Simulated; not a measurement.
C: response to strain

The parent structure is C in the diamond structure (space group Fd-3m, No. 227).

```yaml
crystal:
  lattice:
    - [0.00000, 1.78581, 1.78581]
    - [1.78581, 0.00000, 1.78581]
    - [1.78581, 1.78581, 0.00000]
  atoms:
    - { symbol: C, position: [0.50000, 0.50000, 0.50000] }
    - { symbol: C, position: [0.75000, 0.75000, 0.75000] }
```

Cartesian axes are those of the cell as printed.

Strains are applied to the cell and any free atomic positions relax; under biaxial strain the out-of-plane vector relaxes too; under stress the whole cell relaxes.

All numbers come from PBE, scalar-relativistic without spin-orbit coupling, earlier PAW set.

Notes on the quantities. pressure: mean of the normal stresses, compression positive.

```json
[
 {"case": "base", "volume per atom": "5.70 Å³", "pressure": "0.00 GPa", "gap character": "–"},
 {"case": "biaxial strain −3.51 %, plane normal [001], relaxed out of plane", "volume per atom": "5.35 Å³", "pressure": "[?]", "gap character": "indirect, Γ → k = (3/8, 3/8, 0) in the run's primitive reciprocal basis"},
 {"case": "biaxial strain +0.21 %, plane normal [110], relaxed out of plane", "volume per atom": "5.72 Å³", "pressure": "-1.68 GPa", "gap character": "indirect, Γ → Γ–T (71 % along)"},
 {"case": "uniaxial strain ε_xx = +0.79 %", "volume per atom": "5.74 Å³", "pressure": "-3.35 GPa", "gap character": "indirect, Γ → Γ–X (75 % along)"},
 {"case": "uniaxial strain ε_xx = +3.77 %", "volume per atom": "5.91 Å³", "pressure": "-14.89 GPa", "gap character": "indirect, Γ → Γ–X (75 % along)"},
 {"case": "uniaxial strain ε_zz = −4.26 %", "volume per atom": "5.45 Å³", "pressure": "[?]", "gap character": "indirect, Γ → k = (3/8, 3/8, 0) in the run's primitive reciprocal basis"},
 {"case": "uniaxial stress, 3 GPa tension along x", "volume per atom": "5.71 Å³", "pressure": "–", "gap character": "indirect, Γ → Γ–X (75 % along)"},
 {"case": "tensor shear ε_yz = +3.39 %", "volume per atom": "5.69 Å³", "pressure": "2.19 GPa", "gap character": "indirect, Γ → X"},
 {"case": "tensor shear ε_xy = +0.96 %", "volume per atom": "5.69 Å³", "pressure": "0.18 GPa", "gap character": "indirect, Γ → Γ–X (75 % along)"},
 {"case": "tensor shear ε_xy = +0.83 %", "volume per atom": "5.69 Å³", "pressure": "0.14 GPa", "gap character": "indirect, Γ → Γ–X (75 % along)"}
]
```

### Question
Some entries are withheld; estimate them.

### Answer

- biaxial strain −3.51 %, plane normal [001], relaxed out of plane, pressure: 30.58 GPa
- uniaxial strain ε_zz = −4.26 %, pressure: 20.44 GPa

A biaxial case was relaxed in a doubled cell and then solved in the primitive one. Stability under load was not tested beyond the relaxation. Labels are those of the standard path for the cell's own space group.
